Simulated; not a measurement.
# Al on the Ru site (Al_Ru) (RuAl (Pm-3m) host)

Level of theory: PBE, PAW (plane waves to 420 eV). Cell and caveats: 54-site cell; 4×4×4 shifted k-points; start: the Ru site; not converged in cell size; the relaxation kept the symmetry of the starting site.

Neighbours after relaxation, in Å: of the Al atom: Al 2.72, Al 2.72, Al 2.72, Al 2.72, Al 2.72, Al 2.72, Al 2.72, Al 2.72 (the shell may go on).

Formation energies E_f are those of the neutral cell. Chemical conditions: Al-rich (Δμ(Al) = -0.84 eV, Δμ(Ru) = -0.44 eV, bounded by Al3Ru2 (I4/mmm); only phases computed here count, gases as isolated molecules at 0 K); Ru-rich (Δμ(Al) = -1.28 eV, Δμ(Ru) = 0.00 eV; only phases computed here count, gases as isolated molecules at 0 K). Reference phases: Al: fcc Al, Ru: hcp Ru.

```
charge         moment (μB)  point group  largest move off a lattice site (Å)  E_f, Al-rich (eV)  E_f, Ru-rich (eV)
------  ------------------  -----------  -----------------------------------  -----------------  -----------------
0       not spin-polarised           Oh                                 0.12               0.55               1.43
```

Point groups are those of the whole cell at tolerances of 0.03 and 0.1 Å ("near" where only the looser one holds); none is given for unsettled states.

All states together cost very roughly 5 core-minutes.
